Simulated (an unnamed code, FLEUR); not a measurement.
A FLEUR input for a self-consistent single point of Bi₂Pd (I4/mmm, 3 atoms in the cell) (DFT, PBEsol, all-electron FLAPW (FLEUR), scalar-relativistic valence):

Input of the input generator:

```
scf Bi2Pd
&input film=f /
-3.1359494812 3.1359494812 12.2662141647
3.1359494812 -3.1359494812 12.2662141647
3.1359494812 3.1359494812 -12.2662141647
1.0
1.0 1.0 1.0

3
83 0.6323200000 0.6323200000 0.0000000000
83 0.3676800000 0.3676800000 0.0000000000
46 0.0000000000 0.0000000000 0.0000000000

&comp jspins=1 /
&exco xctyp='PBEs' /
&kpt div1=9 div2=9 div3=9 /
&end /
```

```xml
<?xml version="1.0" encoding="UTF-8" standalone="no"?>
<fleurInput fleurInputVersion="0.39">
   <comment>
      scf Bi2Pd                                                                                           
   </comment>
   <calculationSetup>
      <cutoffs Kmax="3.9" Gmax="13.7" GmaxXC="13.7" numbands="0"/>
      <scfLoop itmax="60" minDistance="0.00001" maxIterBroyd="15" imix="Anderson" alpha="0.05" precondParam="0.0" spinf="2.0"/>
      <coreElectrons ctail="T" frcor="F" kcrel="0" coretail_lmax="0"/>
      <xcFunctional name="PBEs" relativisticCorrections="F"/>
      <magnetism jspins="1"/>
      <soc l_soc="F" theta="0.0" phi="0.0" spav="F"/>
      <expertModes spex="0" secvar="F"/>
      <geometryOptimization l_f="T" forcealpha="1.0" forcemix="BFGS" epsdisp="0.00001" epsforce="0.00001"/>
      <ldaU l_linMix="F" mixParam="0.05" spinf="1.0"/>
   </calculationSetup>
   <cell>
      <bzIntegration valenceElectrons="46.0" mode="hist" fermiSmearingEnergy="0.00367493">
         <kPointListSelection listName="default-1"/>
         <!-- k-points included here -->
         <xi:include xmlns:xi="http://www.w3.org/2001/XInclude" href="kpts.xml"> </xi:include>
      </bzIntegration>
      <!-- symmetry operations included here -->
      <xi:include xmlns:xi="http://www.w3.org/2001/XInclude" href="sym.xml"> </xi:include>
      <bulkLattice scale="1.0">
         <bravaisMatrix>
            <row-1>   -3.1359494811999999     3.1359494811999999    12.2662141646999991</row-1>
            <row-2>    3.1359494811999999    -3.1359494811999999    12.2662141646999991</row-2>
            <row-3>    3.1359494811999999     3.1359494811999999   -12.2662141646999991</row-3>
         </bravaisMatrix>
      </bulkLattice>
   </cell>
   <atomSpecies>
      <species name="Bismuth (Bi)" element="Bi" atomicNumber="83">
         <mtSphere radius="2.62" gridPoints="903" logIncrement="0.015"/>
         <atomicCutoffs lmax="10" lnonsphr="8"/>
         <electronConfig flipSpins="F">
            <coreConfig>(1s1/2) (2s1/2) (2p1/2) (2p3/2) (3s1/2) (3p1/2) (3p3/2) (4s1/2) (3d3/2) (3d5/2) (4p1/2) (4p3/2) (5s1/2) (4d3/2) (4d5/2) (5p1/2) (5p3/2) (4f5/2) (4f7/2)</coreConfig>
            <valenceConfig>(6s1/2) (5d3/2) (5d5/2) (6p1/2) (6p3/2)</valenceConfig>
            <stateOccupation state="(6p1/2)" spinUp="0.5" spinDown="0.5"/>
            <stateOccupation state="(6p3/2)" spinUp="1.0" spinDown="1.0"/>
         </electronConfig>
         <energyParameters s="6" p="6" d="6" f="5"/>
         <lo type="SCLO" l="2" n="5" eDeriv="0"/>
      </species>
      <species name="Palladium (Pd)" element="Pd" atomicNumber="46">
         <mtSphere radius="2.62" gridPoints="903" logIncrement="0.014"/>
         <atomicCutoffs lmax="10" lnonsphr="8"/>
         <electronConfig flipSpins="F">
            <coreConfig>(1s1/2) (2s1/2) (2p1/2) (2p3/2) (3s1/2) (3p1/2) (3p3/2) (4s1/2) (3d3/2) (3d5/2)</coreConfig>
            <valenceConfig>(4p1/2) (4p3/2) (5s1/2) (4d3/2) (4d5/2)</valenceConfig>
            <stateOccupation state="(5s1/2)" spinUp="0.5" spinDown="0.5"/>
            <stateOccupation state="(4d3/2)" spinUp="1.8" spinDown="1.8"/>
            <stateOccupation state="(4d5/2)" spinUp="2.7" spinDown="2.7"/>
         </electronConfig>
         <energyParameters s="5" p="5" d="4" f="4"/>
         <lo type="SCLO" l="1" n="4" eDeriv="0"/>
      </species>
   </atomSpecies>
   <atomGroups>
      <atomGroup species="Bismuth (Bi)">
         <relPos label="                   1">-.3676800000 -.3676800000 .0000000000</relPos>
         <relPos label="                   2">.3676800000 .3676800000 .0000000000</relPos>
         <force calculate="T" relaxXYZ="TTT"/>
      </atomGroup>
      <atomGroup species="Palladium (Pd)">
         <relPos label="                   3">.0000000000 .0000000000 .0000000000</relPos>
         <force calculate="T" relaxXYZ="TTT"/>
      </atomGroup>
   </atomGroups>
   <output dos="F" band="F" slice="F">
      <checks vchk="F" cdinf="F"/>
      <bandDOS minEnergy="-.5*Htr" maxEnergy="0.5*Htr" sigma="0.015" storeEVData="T"/>
      <vacuumDOS vacdos="F" integ="F" star="F" nstars="0" locx1="0.0" locy1="0.0" locx2="0.0" locy2="0.0" nstm="0" tworkf="0.0"/>
      <unfoldingBand unfoldBand="F" supercellX="1" supercellY="1" supercellZ="1"/>
      <plotting iplot="0" polar="F">
         <plot TwoD="T" vec1="  1.0  0.0  0.0" vec2="  0.0  1.0  0.0" vec3="  0.0  0.0  1.0" zero="  0.0  0.0  0.0" file="plot"/>
      </plotting>
      <chargeDensitySlicing numkpt="0" minEigenval="0.0" maxEigenval="0.0" nnne="0" pallst="F"/>
      <specialOutput eonly="F"/>
      <magneticCircularDichroism mcd="F" energyLo="-10.0" energyUp="0.0"/>
   </output>
  <!-- We include the file relax.xml here to enable relaxations (see documentation) -->
  <xi:include xmlns:xi="http://www.w3.org/2001/XInclude" href="relax.xml"> <xi:fallback/> </xi:include>
</fleurInput>
```

Write the same calculation as an input for the unnamed code.

This is the input that was run; spellings and numerical settings could be chosen otherwise.

Unnamed-code input:
```yaml
crystal:
  lattice:
    - [-1.65947300, 1.65947300, 6.49100100]
    - [1.65947300, -1.65947300, 6.49100100]
    - [1.65947300, 1.65947300, -6.49100100]
  atoms:
    - { symbol: Bi, position: [0.63232000, 0.63232000, 0.00000000] }
    - { symbol: Bi, position: [0.36768000, 0.36768000, 0.00000000] }
    - { symbol: Pd, position: [0.00000000, 0.00000000, 0.00000000] }
basis:
  ecutwfc: 420.0 eV
kpoints:
  mp_grid:
    grid: [9, 9, 9]
hamiltonian:
  xc: pbesol
  pseudopotentials:
    paw: { folder: ./paw }
    kind: paw
scf:
  occupations:
    method: fermi_dirac
    width: 0.1 eV
output:
  forces: true
  eigenvalues: true
  stress: true
```

Basis settings and potentials, where a program has them, do not carry over. This input uses DFT, PBEsol, plane waves, PAW files made with PBE.

The starting cell comes from a database of computed structures (which also holds hypothetical and non-ambient phases and stackings), without a prior relaxation at this level. For this run, on top of that: lattice scaled by 0.98.
